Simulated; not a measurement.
Junctions of GaP and InP (001), zinc blende type, 6/6 superlattices on the lattice of GaP with an added in-plane strain; offsets are InP less GaP, HSE06 edges on the PBE line-up. Strains without a usable line-up are left out.

Values marked by level come from PBE (plane waves to 420 eV, PAW); HSE06 (plane waves to 420 eV, PAW). Geometries and values that name no level are of the first. No spin–orbit coupling; PBE gaps are too small against experiment. HSE06 ran on meshes of its own (5×5×4, 5×5×3); its edges and gaps are taken over the mesh and over extra points off it, mostly where PBE has its edges.

```
lattice  added strain (%)  valence offset (eV)
-------  ----------------  -------------------
GaP                    -3                 0.48
GaP                    -2                 0.47
GaP                    -1                 0.46
GaP                     0                 0.44
GaP                     1                 0.33
GaP                     2                 0.22
```

Question: Does y = a + b x describe these rows, with x the second column and y the third?

Answer: Poorly. Fitted to all rows but the one at x = -1, it gives a = 0.369 and b = -0.0485 and misses them by 0.043 (root mean square), 16 % of their range.
